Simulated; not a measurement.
Starting structure for silicon (100): free slab of 6 atomic planes, H on every dangling bond of both faces.

```
CELL_PARAMETERS angstrom
      7.73575     0.00000     0.00000
      0.00000     3.86787     0.00000
      0.00000     0.00000    26.00000
ATOMIC_POSITIONS crystal
  Si 0.14923 0.00000 0.36851
  Si 0.85077 0.00000 0.36851
  Si 0.25000 0.50000 0.42111
  Si 0.75000 0.50000 0.42111
  Si 0.50000 0.50000 0.47370
  Si 0.00000 0.50000 0.47370
  Si 0.50000 0.00000 0.52630
  Si 0.00000 0.00000 0.52630
  Si 0.75000 0.00000 0.57889
  Si 0.25000 0.00000 0.57889
  Si 0.85077 0.50000 0.63149
  Si 0.14923 0.50000 0.63149
  H  0.20207 0.00000 0.31380
  H  0.79793 0.00000 0.31380
  H  0.79793 0.50000 0.68620
  H  0.20207 0.50000 0.68620
```

The numbers are results of PBE (plane waves to 420 eV, PAW), not measurements.

Slab: 16 atoms, 9.7 Å thick at the start with caps and adatoms (thin: gaps and levels are the slab's own); k 4x7x1, smearing 0.025 eV, dipole-corrected; all atoms relaxed; start symmetry kept, larger cells not searched; no spin, no spin-orbit, no U.

Task: Which atoms move most when this structure relaxes, how far, and what energy is gained?

Result: the energy falls by 0.92 eV. Moves over a fifth of the largest (Å, atoms counted from 1):

| atom | Δx | Δy | Δz |
|---|---|---|---|
| H13 | 0.16 | 0.00 | 0.14 |
| H14 | -0.16 | 0.00 | 0.14 |
| H15 | -0.16 | 0.00 | -0.14 |
| H16 | 0.16 | 0.00 | -0.14 |
| Si1 | 0.06 | 0.00 | 0.14 |
| Si2 | -0.06 | 0.00 | 0.14 |
| Si11 | -0.06 | 0.00 | -0.14 |
| Si12 | 0.06 | 0.00 | -0.14 |
| Si3 | -0.08 | 0.00 | -0.02 |
| Si4 | 0.08 | 0.00 | -0.02 |
| Si9 | 0.08 | 0.00 | 0.02 |
| Si10 | -0.08 | 0.00 | 0.02 |

Path of the relaxation:

```json
[
 {"step": "1", "E − E_final (eV)": "0.920", "largest force component (eV/Å)": "1.595"},
 {"step": "2", "E − E_final (eV)": "0.039", "largest force component (eV/Å)": "0.353"},
 {"step": "3", "E − E_final (eV)": "0.003", "largest force component (eV/Å)": "0.072"},
 {"step": "4", "E − E_final (eV)": "0.000", "largest force component (eV/Å)": "0.018"}
]
```
